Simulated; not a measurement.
Band offsets of CdS less GaAs at a (11-20) junction, both in the wurtzite type (GaAs held in this type, which need not be the stable form) on the lattice of GaAs, plain interfaces, from a 7/7 superlattice relaxed at PBE. Every level ran on that geometry; hybrids on coarser meshes.

Methods: PBE (plane waves to 420 eV, PAW); HSE06 (plane waves to 420 eV, PAW). Geometries and values that name no level are of the first. Spin–orbit coupling is left out; PBE gaps are too small against experiment. Its k-point mesh 5×5×1, Fermi–Dirac width 0.01 eV. HSE06 ran on meshes of its own (3×3×5, 3×3×1); its edges and gaps are taken over the mesh and over extra points off it, mostly where PBE has its edges.

```csv
level,valence offset (eV),conduction offset (eV),alignment
PBE,-1.11,–,–
"HSE06 edges, PBE line-up",(withheld),(withheld),(withheld)
HSE06,(withheld),(withheld),–
```

Problem. Fill in the missing entries.

Solution. 
- HSE06 edges, PBE line-up, valence offset (eV): -1.38
- HSE06 edges, PBE line-up, conduction offset (eV): -0.28
- HSE06 edges, PBE line-up, alignment: type II
- HSE06, valence offset (eV): -1.45
- HSE06, conduction offset (eV): -0.34

Against the last row, PBE's valence offset differs by +0.34 eV (PBE less that row).
